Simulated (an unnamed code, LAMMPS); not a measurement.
Crystalline C, 1728 atoms, one frame of classical dynamics at 1500 K, cell scaled from the potential's lattice parameter to the PBE one and held. Cell 21.43 × 21.43 × 21.43 Å, C1728, 1728 atoms. Prepared with Erhart-Albe potential (SiC_Erhart-Albe.tersoff) (LAMMPS): 30 ps at 1500 K at fixed volume, last frame. The 60 atoms nearest one atom, with forces from PBE, support functions at accuracy medium on the grid of 420 eV run with the unnamed code on the whole cell:

| x (Å) | y | z | Fx (eV/Å) | Fy | Fz |
|---|---|---|---|---|---|
| 0.000 | 0.000 | 0.000 | -3.35 | 3.55 | -2.89 |
| 0.836 | -0.788 | 0.824 | 1.60 | -2.94 | 2.66 |
| 0.752 | 0.963 | -0.920 | 5.44 | -2.68 | 4.22 |
| -0.883 | 0.977 | 0.911 | -2.13 | -3.73 | -2.08 |
| -0.939 | -0.835 | -1.057 | 0.68 | -1.63 | 3.59 |
| 1.688 | -1.744 | -0.010 | 1.53 | -1.78 | -0.37 |
| -0.025 | -1.668 | 1.765 | -1.18 | -3.80 | -0.92 |
| -0.091 | 1.753 | -1.698 | -3.17 | 2.26 | -4.23 |
| 1.793 | 0.093 | -1.684 | -2.65 | -2.94 | -1.87 |
| -1.758 | -1.723 | -0.084 | -3.49 | -1.48 | 1.10 |
| -1.784 | 1.731 | -0.029 | -2.59 | 1.21 | 1.30 |
| 1.726 | 0.051 | 1.801 | -0.97 | -0.27 | -0.92 |
| -1.806 | 0.078 | 1.744 | -0.30 | -3.17 | 0.49 |
| -0.079 | 1.812 | 1.741 | 1.43 | 0.42 | 3.94 |
| 1.727 | 1.875 | 0.017 | -0.38 | -0.79 | -1.26 |
| -0.006 | -1.752 | -1.887 | -2.68 | 1.11 | 2.55 |
| -1.904 | -0.038 | -1.927 | 0.22 | 2.12 | 3.41 |
| 0.841 | -0.749 | -2.597 | 1.12 | -3.26 | -2.70 |
| 0.784 | -2.629 | -0.893 | 0.81 | -0.28 | 0.16 |
| 2.602 | 0.968 | 0.842 | -1.38 | -2.18 | 2.28 |
| -0.952 | -0.905 | 2.626 | -0.04 | 1.64 | 1.36 |
| -0.937 | 2.654 | -0.849 | -1.08 | 0.24 | -0.95 |
| -2.681 | -0.873 | 0.879 | -1.52 | -0.12 | -1.60 |
| 0.813 | 0.913 | 2.721 | 0.75 | -0.52 | -1.43 |
| 0.861 | 2.734 | 0.922 | -0.35 | -2.66 | 0.17 |
| 2.696 | -1.002 | -0.920 | -3.75 | 5.27 | 2.81 |
| -2.791 | 0.787 | -0.863 | 2.20 | 2.84 | -3.49 |
| -0.988 | -2.739 | 0.889 | 0.69 | 5.18 | -0.53 |
| -1.105 | 1.018 | -2.677 | 3.52 | -3.91 | 0.50 |
| 3.441 | -0.025 | 0.048 | 3.09 | -0.63 | -1.37 |
| -0.080 | -3.500 | 0.065 | -0.63 | -1.52 | -3.32 |
| -0.043 | 0.038 | -3.524 | -2.22 | 0.97 | -1.77 |
| 0.005 | 3.542 | 0.066 | -3.70 | 1.77 | -1.42 |
| -0.093 | -0.006 | 3.597 | 0.06 | 0.76 | 0.20 |
| -3.672 | -0.016 | -0.068 | -0.03 | -0.83 | 4.29 |
| 0.732 | 2.606 | -2.615 | 2.31 | 2.09 | -0.97 |
| 2.599 | 0.888 | -2.607 | 0.17 | 2.54 | -0.98 |
| 2.534 | -0.950 | 2.659 | 1.72 | 1.42 | 2.31 |
| 0.804 | -2.629 | 2.642 | 0.79 | -0.09 | 1.83 |
| 2.610 | -2.727 | 0.899 | -0.35 | 3.44 | 0.46 |
| -2.734 | 0.750 | 2.650 | -1.85 | 4.51 | 1.83 |
| -1.023 | -2.584 | -2.727 | 2.37 | -2.46 | 1.45 |
| -1.033 | 2.602 | 2.745 | 0.61 | 1.22 | -2.64 |
| -2.782 | -2.592 | -0.963 | 1.13 | -2.42 | 2.06 |
| -2.742 | 2.674 | 0.851 | -0.52 | -0.69 | 0.81 |
| 2.634 | 2.775 | -0.905 | -0.49 | -1.90 | 1.57 |
| -2.816 | -0.871 | -2.737 | 0.35 | -0.01 | -1.12 |
| 3.434 | 1.756 | 1.810 | 2.30 | 0.72 | -0.75 |
| 1.646 | 3.552 | -1.698 | 0.96 | 0.89 | -3.83 |
| 1.698 | 3.483 | 1.838 | 1.92 | 3.25 | 1.18 |
| 1.694 | 1.735 | -3.556 | 0.70 | 2.41 | 1.32 |
| 1.746 | -3.557 | -1.688 | -0.61 | 1.10 | -2.70 |
| 3.457 | -1.798 | 1.841 | 0.72 | -0.86 | -2.47 |
| 1.635 | -1.773 | 3.592 | 0.68 | -0.50 | -0.32 |
| 3.527 | 1.788 | -1.772 | -0.77 | 1.60 | 0.11 |
| 3.557 | -1.739 | -1.804 | 0.81 | -2.97 | -0.71 |
| -1.860 | -1.812 | 3.496 | -0.13 | 0.63 | 2.17 |
| 1.789 | -3.534 | 1.826 | -3.22 | 0.43 | -1.68 |
| 1.689 | -1.803 | -3.600 | 1.12 | 1.85 | 2.68 |
| -1.923 | 3.475 | -1.846 | 2.74 | 3.76 | 2.84 |
